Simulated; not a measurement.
Effective masses and thermopower of BAs (R3m)

Here is the system:

```xyz
2
Lattice="0.0172 2.3988 2.3988 2.3988 0.0172 2.3988 2.3988 2.3988 0.0172" Properties=species:S:1:pos:R:3 pbc="T T T"
B      0.0015     0.0015     0.0015
As     1.2022     1.2022     1.2022
```

The numbers are results of PBE with spin-orbit coupling, rigid bands (plane waves, PAW), not measurements. Condition of this run: uniaxial stress along [111] of -3.2 GPa (compression positive) (the target of the relaxation). Cell: cell and atoms relaxed with PBEsol, then loaded as said.

```json
{
 "band_gap": "1.09 eV",
 "electron conductivity mass (300 K, dilute)": "0.31 mₑ",
 "hole conductivity mass (300 K, dilute)": "0.35 mₑ",
 "effective density of states N_c (300 K)": "3.7e19 cm⁻³",
 "effective density of states N_v (300 K)": "6.2e18 cm⁻³",
 "density_of_states_mass_electrons": "1.30 mₑ",
 "density_of_states_mass_holes": "0.39 mₑ",
 "Seebeck coefficient, n-type 1e19 cm⁻³, 300 K": "-326 μV/K",
 "best n-type power factor at 300 K for τ = 10 fs (best axis; densities from 1e16 to 1e21 cm⁻³ tried, whether or not they can be reached)": "18.9 μW/(cm·K²) at 1e20 cm⁻³",
 "Seebeck coefficient, p-type 1e19 cm⁻³, 300 K": "235 μV/K",
 "best p-type power factor at 300 K for τ = 10 fs (best axis; densities from 1e16 to 1e21 cm⁻³ tried, whether or not they can be reached)": "8.6 μW/(cm·K²) at 3e20 cm⁻³"
}
```

Rigid bands; masses and Seebeck coefficients take one relaxation time τ for all states and one kind of carrier; polarons and phonon drag are left out. Geometry: cell and atoms relaxed with PBEsol.
